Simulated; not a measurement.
Cell and atoms of amorphous Ti20O40H2:

```
CELL_PARAMETERS angstrom
      9.07278     0.00000     0.00000
      0.00000     9.07278     0.00000
      0.00000     0.00000     9.07278
ATOMIC_POSITIONS crystal
  Ti 0.70791 0.32540 0.74619
  Ti 0.48839 0.02178 0.73922
  Ti 0.42202 0.14869 0.08123
  Ti 0.61972 0.03420 0.30284
  Ti 0.86760 0.61179 0.56192
  Ti 0.81670 0.04520 0.97122
  Ti 0.64930 0.71996 0.13148
  Ti 0.54054 0.66197 0.59284
  Ti 0.11846 0.04229 0.22422
  Ti 0.01175 0.77715 0.97348
  Ti 0.80650 0.98302 0.59667
  Ti 0.12986 0.40744 0.10573
  Ti 0.19398 0.55226 0.72943
  Ti 0.88018 0.25734 0.39464
  Ti 0.23721 0.23471 0.52536
  Ti 0.13518 0.70500 0.34101
  Ti 0.81929 0.43107 0.05000
  Ti 0.45266 0.51238 0.93810
  Ti 0.19531 0.87951 0.59886
  Ti 0.52386 0.41227 0.30882
  O  0.98297 0.96035 0.89549
  O  0.94748 0.69520 0.38258
  O  0.82125 0.20090 0.61619
  O  0.69252 0.99300 0.79404
  O  0.94228 0.34058 0.19067
  O  0.53209 0.24401 0.74702
  O  0.81409 0.03288 0.39816
  O  0.18965 0.90580 0.39098
  O  0.47292 0.68701 0.02952
  O  0.21203 0.67211 0.53960
  O  0.38869 0.31488 0.42589
  O  0.20551 0.20108 0.10826
  O  0.43537 0.83792 0.65686
  O  0.97733 0.55075 0.01121
  O  0.91595 0.42871 0.47413
  O  0.56697 0.05721 0.52459
  O  0.61665 0.83721 0.28688
  O  0.17011 0.36946 0.65131
  O  0.19117 0.76791 0.82987
  O  0.82715 0.25495 0.92184
  O  0.69868 0.53384 0.19472
  O  0.94138 0.05766 0.15425
  O  0.19913 0.52823 0.24166
  O  0.98468 0.60545 0.72003
  O  0.46063 0.35969 0.11017
  O  0.28258 0.07146 0.63854
  O  0.99741 0.91774 0.61749
  O  0.42007 0.55897 0.73749
  O  0.40840 0.05914 0.25449
  O  0.69113 0.50264 0.63077
  O  0.63899 0.08735 0.10241
  O  0.67164 0.27581 0.34000
  O  0.08664 0.17851 0.39546
  O  0.65789 0.47144 0.91198
  O  0.11540 0.82329 0.13813
  O  0.80078 0.80244 0.02918
  O  0.40167 0.02510 0.92152
  O  0.50239 0.59061 0.41140
  O  0.72311 0.77468 0.58180
  O  0.24005 0.46840 0.93257
  H  0.57223 0.16510 0.52690
  H  0.28082 0.80052 0.88078
```

Calculation: PBE, scalar-relativistic without spin-orbit coupling (plane waves to 420 eV, PAW). Neutral PBE cell, relaxed at the zone centre alone; sampling for pressure and energy: a 2×2×2 Γ-centred mesh; Fermi-Dirac width 0.01 eV; collinear spin, started from moments on atoms. The usual formal charges leave 2 electrons over, so the level spacing at the Fermi energy parts defect or band states and needn't be the band gap. In the spin-polarised cell the level spacing at the Fermi energy can part levels of unlike spin.

It comes from a melt-quench run on a machine-learned potential (CHGNet), relaxed afterwards by DFT. O atoms were pushed apart under 1.9 Å during the dynamics, to hinder bonds among them. The hot cell started wider than the set density and was brought back towards it in steps. It is the lowest in DFT energy of 2 quenches. It is a model cell: composition and starting density were chosen by hand, and all elements were melted together. No dispersion term was used. Its density started from a set value of 3.56 and ended at 3.56 g/cm³. The simulated quench (nominally 400 K/ps over its main leg) is rapid and tends to freeze in more defects than a deposited or slowly cooled glass has. One small periodic cell is one sample of the glass; other quenches scatter about these values. The volume was held where the preparation left it.

### Question
Give the pressure, the energy against reference phases and the spacing of the highest filled and lowest empty levels.

### Answer

| Quantity | Result |
|---|---|
| Pressure on a 2×2×2 Γ-centred mesh | 0.10 GPa |
| Largest force and stress component on that mesh (the relaxation ran on the zone centre alone) | 0.18 eV/Å and 0.9 GPa |
| Energy relative to anatase TiO2 + H2 gas (lowest mix at this level among the phases computed, not always the ambient ones) | 0.137 eV/atom |
| Level spacing at the Fermi energy on a 2×2×2 Γ-centred mesh (PBE) | within the smearing (under twice its width) |
| Net moment | 0.00 μB (unpaired spins of both signs, a broken-symmetry state) |

### Question
At PBE and the zone centre, how localised are the states just below and above the Fermi level (participation number: the atoms over which a state spreads)?

### Answer
The highest filled state is spread over 16.7 atoms' worth, largest on Ti6, with weights by element (charge in smoothed Voronoi cells) Ti 0.81, O 0.19, H 0.00. The lowest empty state is spread over 15.7 atoms' worth, largest on Ti20, with weights by element (charge in smoothed Voronoi cells) Ti 0.82, O 0.17, H 0.00.

The spare electrons fill defect levels or the bottom of the conduction band, and on the 2×2×2 mesh the levels at the Fermi energy are partly filled. At the zone centre alone a spacing of about 0.1 eV parts filled from empty levels.

Neighbours within Ti-Ti 3.12 Å, Ti-O 2.46 Å, Ti-H 2.10 Å, O-O 1.58 Å, O-H 1.16 Å, H-H 0.90 Å count as bonded. Two cations that share two anions don't count as bonded, nor two that share one unless they lie closer than Ti-Ti 3.04 Å.

A PBE run started with 1 μB on atoms that lack a bond or may hold spare charge kept moments and lay lower, so the cell was relaxed again with them.
